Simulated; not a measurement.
The parent structure is Ta in the bcc (W type) structure (space group Im-3m, No. 229; a = 3.3205 Å; relaxed with 0.1 eV smearing). Axes: x, y, z lie along the cube axes.

The values are results of PBE, no SOC, not measurements.

For the base:

The pressure is 0.0 GPa.

Now apply this change: biaxial strain −0.50 %, plane normal [001], relaxed out of plane (Cartesian); in-plane vectors clamped, the third vector and the atoms free.

Problem. Estimate the effect on the pressure.

Solution. The pressure (mean of the normal stresses, compression positive) goes from zero to 0.8 GPa.

Whether these cells are dynamically stable was not tested. All final runs are without spin polarisation.
